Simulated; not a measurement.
AlB2-type AlB2, treated with r²SCAN+rVV10 (PAW).

Run with plane-wave cutoff 500 eV, 18×18×12 k mesh (along the axes of the cell as run), Fermi–Dirac smearing 0.05 eV, scalar-relativistic PAW data made under PBE.

Computed at the level's own relaxed cell.

### Question
What does this level give for the volume per atom, lattice constant a and lattice parameter c?

### Answer

- volume per atom = 8.44 Å³/atom
- lattice constant a = 2.995 Å
- lattice parameter c = 3.259 Å

Measured, for comparison: lattice constant a 3.006 Å, lattice parameter c 3.255 Å (300 K, no zero-point or thermal correction, Al-deficient sample, Al0.89B2; as tabulated in Loa et al. (2002), arXiv:cond-mat/0206051). Computed (rounded) less measured: lattice constant a -0.4 %, lattice parameter c +0.1 %. A static lattice is as a rule a little smaller and stiffer than an uncorrected measurement, which narrows the difference in the lattice constant a and would widen misses of the other sign.

Static lattice: no zero-point or thermal effects.
